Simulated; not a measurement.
## Worked example: self-consistent single point of VI3 (P6_3/mmc, 8 atoms in the cell) in the unnamed code

Computed with PBEsol, PAW files made with PBE (plane waves; the unnamed code).

This input was run:

Unnamed-code input:
```yaml
crystal:
  lattice:
    - [10.63125000, 0.00000000, 0.00000000]
    - [-5.31562500, 9.20693300, 0.00000000]
    - [0.00000000, 0.00000000, 3.67039000]
  atoms:
    - { symbol: V, position: [0.33333300, 0.66666700, 0.75000000], spin: 2.0 }
    - { symbol: V, position: [0.66666700, 0.33333300, 0.25000000], spin: 2.0 }
    - { symbol: I, position: [0.21975500, 0.43951000, 0.25000000] }
    - { symbol: I, position: [0.78024500, 0.56049000, 0.75000000] }
    - { symbol: I, position: [0.78024500, 0.21975500, 0.75000000] }
    - { symbol: I, position: [0.21975500, 0.78024500, 0.25000000] }
    - { symbol: I, position: [0.56049000, 0.78024500, 0.25000000] }
    - { symbol: I, position: [0.43951000, 0.21975500, 0.75000000] }
basis:
  ecutwfc: 30.9 Ry
kpoints:
  mp_grid: { grid: [3, 3, 6] }
hamiltonian:
  xc: pbesol
  pseudopotentials: { paw: { folder: ./paw }, kind: paw }
magnetization:
  spin_polarized: true
scf:
  occupations: { method: cold, width: 0.0037 Ry }
output:
  forces: true
  eigenvalues: true
  stress: true
```

The program printed (abridged):

```
WARN the atoms were moved onto the symmetric positions of the space group found under crystal.symmetry.tolerance 1.0e-5 (fractional …
WARN dft: RAYON_NUM_THREADS=1 ignored (pool sized by the plan → 1); use --threads N
Pseudopotentials: kind: paw
Pseudopotential: V, paw, valence charge 13
Pseudopotential: I, paw, valence charge 17
Crystal: 8 atoms, lattice volume = 359.262 Å³
Basis set: ecut = 420.4159175005146 eV, 7039 PW (Γ), exchange–correlation on 144×144×50 points (8 copies of the dense FFT grid, shifted against one another)
Bands: 80, of which v1, the nominal top of the filled ones, is band 64 counted from 1 (63 counted from 0)
Symmetry: 24 space group operations
Space group: P63/mmc (ITA 194), of the structure as read, at distance tolerance 7.1e-5 Å
Magnetic group: BNS 194.263 (UNI 1493), of the structure as read, at distance tolerance 7.1e-5 Å
k-points: 12 of 54
PAW frozen core: V, regenerated for the run's functional, and the local potential with it
PAW frozen core: I, regenerated for the run's functional, and the local potential with it
Initial density: superposition of atomic densities (chi_scale 0.1, normalization cell, long waves kept (reshape's long-wave potential 0.19 eV rms))
Starting moments: Σ|m| = 4 μB on 2 of 8 sites
Initial wavefunctions: pseudopotential atomic-orbital guess
Eigensolver: davidson
Functional: x = pbesol(κ = 0.804, μ = 0.12345679012345678), c = pbesol(β = 0.046)
SCF iter   1: F=—  HF=-50368.968129 eV  |F-HF|=—  |Δ(HF+E_count)|=         —  Δρ=4.17e-2 (↑4.17e-2 ↓1.88e-2)  dr2=3.30e1  dr2_m=7.16e-1  M=4.003 μB ∫|m|=5.864 μB  β_m=0.30  ethr=3.10e-3  ⟨swp⟩=9.2  Hψ=8393  notcnv=0  defer=10
Mixer restart at iter 1: flushing history
all-band conjugate gradients solve this SCF's bands
preconditioner: auto → none
SCF iter   2: F=—  HF=-50369.417716 eV  |F-HF|=—  |Δ(HF+E_count)|=   4.50e-1  Δρ=2.09e-2 (↑2.09e-2 ↓1.23e-2)  dr2=1.44e1  dr2_m=1.85e-1  M=4.000 μB ∫|m|=5.510 μB  β_m=0.46  ethr=3.10e-3  ⟨swp⟩=3.1  Hψ=3302  notcnv=0  defer=215
SCF iter   3: F=—  HF=-50367.473446 eV  |F-HF|=—  |Δ(HF+E_count)|=    1.94e0  Δρ=1.18e-2 (↑1.18e-2 ↓7.10e-3)  dr2=3.38e0  dr2_m=4.22e-2  M=4.000 μB ∫|m|=5.016 μB  β_m=0.40  ethr=3.10e-3  ⟨swp⟩=4.7  Hψ=4243  notcnv=0  defer=247
   [... lines left out ...]
SCF iter  11: F=—  HF=-50367.408011 eV  |F-HF|=—  |Δ(HF+E_count)|=   1.71e-6  S|Δr|=    0.00e0  Δρ=4.64e-5 (↑4.64e-5 ↓1.94e-5)  dr2=3.57e-5  dr2_m=6.68e-7  M=4.000 μB ∫|m|=5.216 μB  β_m=0.50  ethr=2.94e-9  ⟨swp⟩=2.8  Hψ=3497  notcnv=0  defer=246
SCF iter  12: F=—  HF=-50367.408008 eV  |F-HF|=—  |Δ(HF+E_count)|=   2.80e-6  S|Δr|=    0.00e0  Δρ=2.40e-5 (↑2.40e-5 ↓8.91e-6)  dr2=6.91e-6  dr2_m=2.06e-7  M=4.000 μB ∫|m|=5.217 μB  β_m=0.49  ethr=2.94e-9  ⟨swp⟩=2.0  Hψ=2158  notcnv=0  defer=246
SCF iter  13: F=—  HF=-50367.408007 eV  |F-HF|=—  |Δ(HF+E_count)|=   6.40e-7  S|Δr|=    0.00e0  Δρ=6.54e-6 (↑6.54e-6 ↓1.95e-6)  dr2=4.69e-7  dr2_m=2.12e-8  M=4.000 μB ∫|m|=5.217 μB  β_m=0.60  ethr=2.94e-9  ⟨swp⟩=2.0  Hψ=1833  notcnv=0  defer=246
SCF iter  14: F=-50367.408007 eV  HF=-50367.408007 eV  |F-HF|=8.75e-9  |Δ(HF+E_count)|=   3.74e-8  S|Δr|=    0.00e0  Δρ=1.14e-6 (↑1.14e-6 ↓2.58e-7)  dr2=9.55e-9  dr2_m=9.88e-10  M=4.000 μB ∫|m|=5.217 μB  ethr=7.81e-11  ⟨swp⟩=15.4  Hψ=10195  notcnv=0
SCF 1 converged in 14 iterations: F = -50367.408007 eV  dr2 = 9.55e-9
Stability not checked (fill_not_monotonic)
SCF converged after 14 iterations
Magnetization: 4.0000 μB (66.0000 up, 62.0000 down)
Absolute magnetization: 5.2209 μB (∫|ρ↑−ρ↓|, with the PAW one-centre terms)
Spin contamination: 0.1908 ħ² per cell (⟨S²⟩ above its minimum at these occupations)
Per-site moments (μB) at R_I (Å): [(1.9895579944953432, 1.14775575115264), (1.989557994495344, 1.14775575115264), (-0.07210756596621848, 1.1477557511526402), (-0.07210756596621842, 1.1477557511526402), (-0.07210756596621856, 1.14775575115264), [...]
Free energy (F): -50367.408007 eV
Harris-Foulkes:  -50367.408007 eV  (|F-HF|=8.75e-9)
Internal energy: -50367.406720 eV  (E = F + TS)
E sigma→0 (E₀):  -50367.407578 eV
Entropy (-TS):   -0.001287 eV (-0.161 meV/atom)
Fermi energy:    4.294376 eV
--- Per-component energies (eV) ---
  E_band       = -3117.425354
  E_kinetic    = 1543.205682
  E_local      = -22763.249185  (includes V_loc(G=0)·N_el)
  E_nonlocal   = 875.842399
  E_hartree    = 10287.022740
  E_xc         = -866.366200
  E_vxc        = -948.376528  (∫ρ·V_xc dr)
  E_paw        = -30422.684994  (= ΣΔE_a)
  E_vpaw       = -2398.888212  (= ΣTr[D̂ρ^β])
  E_aug_tail   = -0.012755  (compensation charges beyond the density's cutoff)
  E_ewald      = -9023.936581
  E_core_change = 2.772174  (= ΣΔE_core)
  E_smearing   = -0.001287  (= −TS)
  E_closure    = -0.000000  (closes the sum)
  Σ components = -50367.408007   (vs F -50367.408007, Δ=0.00e0)
--- Forces (eV/Å), atoms counted from 1 ---
  atom   1  V      0.00000000    -0.00000000     0.00000000
  atom   2  V      0.00000000     0.00000000     0.00000000
  atom   3  I     -0.00000000     0.28500105     0.00000000
  atom   4  I      0.00000000    -0.28500105     0.00000000
  atom   5  I     -0.24681815     0.14250053     0.00000000
  atom   6  I      0.24681815    -0.14250053     0.00000000
   [... lines left out ...]
  max |Σ_I F_I| component: 1.67e-16 eV/Å
--- Stress (GPa, compression-positive) ---
       -0.988068       0.000000       0.000000
        0.000000      -0.988068       0.000000
        0.000000       0.000000      -1.841478
  P = ⅓ Tr σ = -1.2725 GPa (-12.725 kbar)
  The stress holds the Pulay correction. Without it, at fixed plane waves, as pw.x and ABINIT print it: P = -1.2931 GPa
--- Band table (eV; the first three rows and the last of 24) ---
  k-point 0 ↑: bands = ["-60.7295", "-60.7295", "-40.7292", "-40.7292", "-40.7273", "-40.7273", "-40.7272", "-40.7272", "-40.7272", "-40.7272", "-40.7249", "-40.7249", "-40.7249", "-40.7249", "-40.6453", "-40.6453", "-40.6452", "-40.6452", [...]
  k-point 1 ↑: bands = ["-60.7293", "-60.7293", "-40.7292", "-40.7291", "-40.7277", "-40.7277", "-40.7277", "-40.7277", "-40.7263", "-40.7263", "-40.7239", "-40.7239", "-40.7239", "-40.7239", "-40.6453", "-40.6453", "-40.6452", "-40.6452", [...]
  k-point 2 ↑: bands = ["-60.7288", "-60.7288", "-40.7290", "-40.7290", "-40.7287", "-40.7287", "-40.7287", "-40.7287", "-40.7245", "-40.7245", "-40.7220", "-40.7220", "-40.7220", "-40.7220", "-40.6452", "-40.6452", "-40.6452", "-40.6452", [...]
  k-point 11 ↓: bands = ["-58.7602", "-58.7602", "-40.7466", "-40.7466", "-40.7465", "-40.7465", "-40.7465", "-40.7465", "-40.7428", "-40.7428", "-40.7403", "-40.7403", "-40.7403", "-40.7403", "-40.6598", "-40.6598", "-40.6598", "-40.6598", [...]
```

The run converged in 14 iterations.

The starting cell comes from a database of computed structures (which also holds hypothetical and non-ambient phases and stackings), without a prior relaxation at this level. This cell is a hypothetical form of VI3, with chains of face-sharing VI6 trigonal prisms along c; the known compound is layered, with V in octahedra. Spin-orbit coupling is off. The magnetic order is the one reached from the typed start; others were not searched systematically. The unnamed code's pressure includes its estimate of the finite-basis (Pulay) stress.

Cost on one core of a shared machine: roughly 50 s.
